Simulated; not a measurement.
Take YN in the rock salt structure (space group Fm-3m, No. 225; a = 4.906 Å) as the base. Axes: x, y, z lie along the cube axes.

Method: Kohn–Sham DFT with the PBE functional, run with PAW and 420 eV plane waves, no spin-orbit coupling, earlier PAW set.

Base values:

| Property | Result |
|---|---|
| Shortest interatomic distance | 2.453 Å |

The change: uniaxial strain ε_yy = −3.72 %, all other strain components held at zero; the atoms relax in the strained cell.

Task: What does the calculation give for the shortest interatomic distance and energy relative to the base after the change?

Result: The shortest interatomic distance falls by 0.091 Å (2.453 Å → 2.362 Å); the energy rises by 23 meV/atom.

A case with no gap was solved on a k-mesh chosen for an insulator, which is coarse for it. Whether these cells are dynamically stable was not tested. All final runs are without spin polarisation.
